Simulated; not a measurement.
Start of a relaxation of GaAs0.75P0.25 (zinc blende type, (001) cell of 16 atoms) strained to GaP (held in plane at the lattice of GaP; the alloy is one fixed pattern in a 16-atom cell, repeated, and so ordered):

```xyz
16
Lattice="7.7878 0.0000 0.0000 0.0000 7.7878 0.0000 0.0000 0.0000 5.8106" Properties=species:S:1:pos:R:3 pbc="T T T"
Ga     0.0000     0.0000     0.0000
Ga     0.0000     3.8939     0.0000
Ga     3.8939     0.0000     0.0000
Ga     3.8939     3.8939     0.0000
P      1.9469     0.0000     1.4527
As     1.9469     3.8939     1.4527
As     5.8408     0.0000     1.4527
As     5.8408     3.8939     1.4527
Ga     1.9469     1.9469     2.9053
Ga     1.9469     5.8408     2.9053
Ga     5.8408     1.9469     2.9053
Ga     5.8408     5.8408     2.9053
As     0.0000     1.9469     4.3580
As     0.0000     5.8408     4.3580
As     3.8939     1.9469     4.3580
P      3.8939     5.8408     4.3580
```

These are PBE (plane waves to 420 eV, PAW) values and carry that method's errors. Scalar-relativistic, without spin–orbit coupling. Its k-point mesh 4×4×6, Fermi–Dirac width 0.01 eV.

Held fixed: cell quantities a, b, angles; free forces relaxed under 0.015 eV/Å.

### Question
What does it relax into, and how much energy is released?

### Answer
The energy falls by 0.140 eV, and the end has space group C222_1, which the start had and the run cannot lower.

```xyz
16
Lattice="7.7878 0.0000 0.0000 0.0000 7.7878 0.0000 0.0000 0.0000 5.8267" Properties=species:S:1:pos:R:3 pbc="T T T"
Ga     0.0483    -0.0114     0.0521
Ga     0.0094     3.9033     0.0000
Ga     3.8486    -0.0453     0.0000
Ga     3.8825     3.9422    -0.0521
P      1.9654    -0.0185     1.4567
As     1.9636     3.9092     1.4596
As     5.8255    -0.0166     1.4538
As     5.8229     3.9119     1.4567
Ga     1.9583     1.8987     2.8613
Ga     1.9923     5.8862     2.9134
Ga     5.8314     1.9375     2.9134
Ga     5.7925     5.8522     2.9655
As     0.0180     1.9290     4.3701
As     0.0154     5.8575     4.3671
As     3.8773     1.9316     4.3730
P      3.8754     5.8593     4.3701
```
